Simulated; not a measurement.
The parent structure is PtS$_{2}$ in the CdI2 type structure (space group P-3m1, No. 164; a = 3.560 Å, c = 4.382 Å; relaxed with 0.1 eV smearing). At this level the layers are pulled much too close together: c is far shorter than in real PtS$_{2}$, and the crystal comes out metallic. Axes: x lies along a and z along c of the hexagonal cell.

Level of theory: PBEsol-D3(BJ), PAW, 420 eV (spin-orbit coupling left out).

Modification: the cell is scaled by 0.9834 in all directions; the atoms relax in the strained cell.

### Question
Predict the stress tensor and what it implies for the stiffness.

### Answer
Stress of the strained cell less that of the base (GPa, compression positive):
```
    7.2     0.0     0.0
    0.0     7.2     0.0
    0.0     0.0     3.7
```

Then B = −ΔP/(ΔV/V₀) with ΔV/V₀ = -0.0490 gives secant stiffness values (nonlinear terms included at this strain): B (at held cell shape, above the free-shape value) ≈ 123 GPa. This belongs to the structure with its layers pulled together; real PtS$_{2}$, with its wide van der Waals gaps, is much softer along c.

As a check, the harmonic strain energy −½ V₀ Δσ:ε is 15 meV/atom; the computed energy rise is 14 meV/atom.

Stability against distortions was not tested. The final runs are not spin-polarised.
